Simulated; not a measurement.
**CaTiO$_{3}$ in the cubic perovskite structure (space group Pm-3m, No. 221; a model cell)**

```cif
data_CaO3Ti
_chemical_formula_sum 'Ca1 Ti1 O3'
_space_group_name_H-M_alt 'P 1'
_space_group_IT_number 1
_cell_length_a 3.85222
_cell_length_b 3.85222
_cell_length_c 3.85222
_cell_angle_alpha 90.000
_cell_angle_beta 90.000
_cell_angle_gamma 90.000
loop_
_space_group_symop_operation_xyz
  'x, y, z'
loop_
_atom_site_label
_atom_site_type_symbol
_atom_site_fract_x
_atom_site_fract_y
_atom_site_fract_z
_atom_site_occupancy
Ca1 Ca 0.00000 0.00000 0.00000 1
Ti1 Ti 0.50000 0.50000 0.50000 1
O1 O 0.00000 0.50000 0.50000 1
O2 O 0.50000 0.50000 0.00000 1
O3 O 0.50000 0.00000 0.50000 1
```

Computed with r2SCAN, scalar-relativistic without spin-orbit coupling. k-mesh 9×9×9 (Γ-centred); smearing 0.05 eV (Fermi–Dirac).

The volume per atom is 11.43 Å³ and the density is 3.95 g/cm³. The band gap is 2.33 eV, indirect, R → Γ and the lowest conduction-band minima above the VBM is Γ 2.33 eV. The total energy comes out as -1208.183 eV/atom (σ→0; compares only within this code and set-up).

No phonon test of stability was made. The final runs are not spin-polarised. Many cubic perovskites are stable only at high temperature; tilts and polar distortions were not tested.
